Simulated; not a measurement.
The reference is BeTe in the zinc blende structure (space group F-43m, No. 216; a = 5.604 Å). Axes: x, y, z lie along the cube axes.

All numbers come from PBEsol, PAW, 420 eV (no SOC).

Base values:

The valley order is X along ⟨100⟩ 1.84 eV; L along ⟨111⟩ 3.08 eV.

One thing is altered: biaxial strain +1.25 %, plane normal [111], relaxed out of plane (Cartesian); in-plane vectors clamped, the third vector and the atoms free.

What does the calculation give for the valley order after the change?

The valley order (the lowest conduction-band minima on the path, energy above the VBM, named in the base's zone) goes from X along ⟨100⟩ 1.84 eV; L along ⟨111⟩ 3.08 eV to X along [001] 1.79 eV; L along [111] 2.80 eV; L along [1-1-1] 2.98 eV.

Estimate the effect on the hole mass.

The hole mass amounts to 0.12 mₑ out of plane, 0.72 mₑ in plane (at Γ).

With Te present, leaving out spin-orbit coupling can change the band edges. The levels and masses belong to the bands next to the band gap. Masses are band curvatures over ±0.01 Å⁻¹ around the edge. No phonon test of stability was made.
